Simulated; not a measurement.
**TaAs: alloy series**

Start from TaAs (space group I4_1md, No. 109; a = 3.4415 Å, c = 11.7136 Å).

The other end (x = 1) is TaN (space group I4_1md, No. 109; a hypothetical phase, not in the database extracts checked): 10.78 Å³/atom, gap 0.79 eV; this end may not be an ambient phase.

N replaces a fraction x of As; each row is one arrangement (x, atoms in the cell, starting space group or random), fully relaxed.

All numbers come from r2SCAN (plane waves to 500 eV, PAW, without spin-orbit coupling), earlier PAW set.

Notes on the quantities. mixing energy: to 0.01 eV only: unlike meshes or grids; against an end that may be hypothetical.

```
change                        mixing energy  volume per atom
----------------------------  -------------  ---------------
base                                      –         17.34 Å³
x(N) = 0.5, 8 atoms, Pmm2     +0.34 eV/atom         14.06 Å³
x(N) = 0.667, 12 atoms, P1              ___              ___
x(N) = 0.667, 12 atoms, Fdd2  +0.47 eV/atom         13.20 Å³
```

Question: Complete the table.

Answer: 
- x(N) = 0.667, 12 atoms, P1, mixing energy: +0.43 eV/atom
- x(N) = 0.667, 12 atoms, P1, volume per atom: 13.32 Å³

Each cell is one ordered arrangement of few atoms, which overstates ordering effects compared with a random alloy. With Ta present, leaving out spin-orbit coupling can change the band edges. Whether these cells are dynamically stable was not tested. The final runs are not spin-polarised. The zero or small gap of Ta2AsN, TaAs and Ta3AsN2 can change with the level of theory.

The program is a first-principles code.
